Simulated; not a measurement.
We look at the surface energy of the Co(0001) slab, the mean of its two faces. Reaction: 9 Co (hcp) → cell A.

A: a slab of Co (hcp, P6₃/mmc) cut along (0001), 9 atoms, hexagonal cell of 2.49 Å (5.4 Å²), symmetry P-6m2, 16.1 Å thick under 16 Å of vacuum, in-plane vectors held at the crystal's; planes from bottom to top: Co × 9; all atoms within 0.5 Å of the crystal's sites, so no reconstruction; spin state with PBE: parallel moments, net moment 14.8 μB a cell.

Method: PAW, neutral cells at 0 K with nuclei at rest, on structures from PBE. The program runs with its default PAW set. Other levels take these structures. The lattices are those relaxed with PBE, so at other levels the solids can be strained, which adds to the spread. No value includes a dispersion term: the D3(BJ) term computed with PBE is taken off, and PBEsol and RPBE were run without one. No search over spin orders was made beyond those shown.

Measured surface energy, not of this face alone: 2.52 J/m² (averaged over many facets (from liquid surface tension); as tabulated in arXiv:1904.00263). It is no value for one ideal face, so it sets the scale and ranks no level.

Task: What do the levels (PBE, PBEsol, RPBE) give beside the measured value?

Result: 
```csv
Level,computed (J/m²),computed less measured
PBE,2.14,-0.38
PBEsol,2.53,0.01
RPBE,1.89,-0.63
```

The levels span 0.64 J/m², from RPBE (1.89) to PBEsol (2.53).
